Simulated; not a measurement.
CdTe (R3m), the program with r2SCAN with spin-orbit coupling, rigid bands: Condition of this run: uniaxial stress along [111] of 1.5 GPa (compression positive) (the target of the relaxation). band gap 0.95 eV, N_c = 7.70e17 cm⁻³ and N_v = 5.63e18 cm⁻³ at 300 K, direction-averaged conductivity masses of 0.102 mₑ (electrons) and 0.352 mₑ (holes). Take k_BT = 0.02585 eV.

Q: What built-in voltage has an abrupt junction with N_A = 1e16 and N_D = 1e17 cm⁻³, all dopants ionised?

A: V_bi = E_g/e − (k_BT/e) ln(N_c N_v/(N_A N_D)) = 0.95 − 0.02585 × 8.37 = 0.73 V. It follows the computed gap one for one.

Q: What thermal injection velocity √(2k_BT/πm) do the direction-averaged masses give for a ballistic channel?

A: 1.68e7 cm/s for electrons and 9.07e6 cm/s for holes, a ratio of √(m_h/m_e) = 1.86, for dilute carriers. The hole value is only a rough guide: under this stress holes are much lighter along [111] than across it, so their velocity depends on the channel's direction.

Q: Find the intrinsic carrier density and the intrinsic Fermi level.

A: n_i = √(N_c N_v) exp(−E_g/2k_BT) = 2.08e18 × exp(−18.37) = 2.2e10 cm⁻³. The level lies (k_BT/2) ln(N_v/N_c) = 26 meV from mid-gap (positive towards the conduction band). Each 0.1 eV added to the gap lowers n_i by a factor of 6.9.

Rigid, parabolic bands with the computed gap; masses take one relaxation time for all states. Geometry: cell and atoms relaxed with PBEsol.
